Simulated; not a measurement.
**Mo: stress against strain**

Mo (bcc, Im-3m, 15.794 Å³/atom at rest) under an equal strain ε in the (001) plane with the normal axis free, as in a coherent film. PBE in a plane-wave DFT program (PAW, default set), 420 eV, 29×29×29 Γ-centred mesh, Fermi-Dirac smearing 0.10 eV; ions are relaxed within the symmetry of each cell. Stress is positive for a compressed cell.

Here s stands for strain and y for stress xx.

| strain (%) | stress xx (GPa) |
|---|---|
| -3.00 | ? |
| -1.50 | 7.95 |
| -1.00 | 5.23 |
| -0.50 | 2.58 |
| 0.00 | 0.00 |
| 0.50 | -2.49 |
| 1.00 | -4.90 |
| 1.50 | -7.21 |

**Question.** Fit y against s with a straight line, and predict the withheld value at s = -3.00.

**Answer.** Means: s 0, y 0.166. About the means, the sum of products is -35.405 and the sum of squares of s is 7.0000; the slope is their ratio. Least squares gives y = 0.166 - 5.0579·s. Residuals (row less fit): 0.197, 0.006, -0.115, -0.166, -0.127, -0.008, 0.211; standard error 0.168 (degrees of freedom: 5). The slope gives the biaxial elastic modulus of this plane = 506 ± 6 GPa. At the withheld row, y = 0.166 - 5.0579 × (-3.0) = 15.340 GPa. The calculation gives 16.41 GPa, 1.070 GPa above the prediction (4.5 % of the range of y in the table). The row lies outside the fitted rows, so this is an extrapolation. From the scatter of the fitted rows alone, a prediction at this place has a standard error of 0.261 GPa, so the miss is 4.1 times that.

One order more, fitted to all 13 runs of the series, follows each within 0.08, so the miss is the next term of a smooth law. In a metal these values are sensitive to mesh and smearing; energies are taken to zero smearing, stresses follow the free energy. Rows are the converged runs of the series near zero and its far end; series whose fitted rows scatter by over a few per cent of the range, as at a crossing or softening among them, aren't shown in this form. Most that stay on the fit to the last digits aren't either.
